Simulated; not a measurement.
We consider SiS₂ (Ibam, No. 72), described by PBEsol (PAW).

Numerical settings: plane-wave cutoff 520 eV, 8×8×8 k mesh, Fermi–Dirac smearing 0.01 eV, scalar-relativistic PAW data made under PBE.

Cell (relaxed at this level):

```cif
data_S8Si4
_chemical_formula_sum 'S8 Si4'
_space_group_name_H-M_alt 'Ibam'
_space_group_IT_number 72
_space_group_name_Hall '-I 2 2c'
_cell_length_a 6.02815
_cell_length_b 9.38645
_cell_length_c 5.54508
_cell_angle_alpha 90.000
_cell_angle_beta 90.000
_cell_angle_gamma 90.000
loop_
_space_group_symop_operation_xyz
  'x, y, z'
  '-x, -y, -z'
  '-x, -y, z'
  'x, y, -z'
  'x, -y, -z+1/2'
  '-x, y, z+1/2'
  '-x, y, -z+1/2'
  'x, -y, z+1/2'
  'x+1/2, y+1/2, z+1/2'
  '-x+1/2, -y+1/2, -z+1/2'
  '-x+1/2, -y+1/2, z+1/2'
  'x+1/2, y+1/2, -z+1/2'
  'x+1/2, -y+1/2, -z'
  '-x+1/2, y+1/2, z'
  '-x+1/2, y+1/2, -z'
  'x+1/2, -y+1/2, z'
loop_
_atom_site_label
_atom_site_type_symbol
_atom_site_symmetry_multiplicity
_atom_site_Wyckoff_symbol
_atom_site_fract_x
_atom_site_fract_y
_atom_site_fract_z
_atom_site_occupancy
S1 S 8 j 0.19424 0.12069 0.00000 1
Si1 Si 4 a 0.00000 0.00000 0.25000 1
```
(The calculation used a cell of 6 atoms; values per cell refer to that cell.)

Task: Estimate the band gap and direct gap at Γ that the calculation returns.

Result: 
* **band gap**: 2.82 eV (on the SCF k mesh)
* **direct gap at Γ**: 3.98 eV

Note: the volume lies 6 % above that of the published cell.
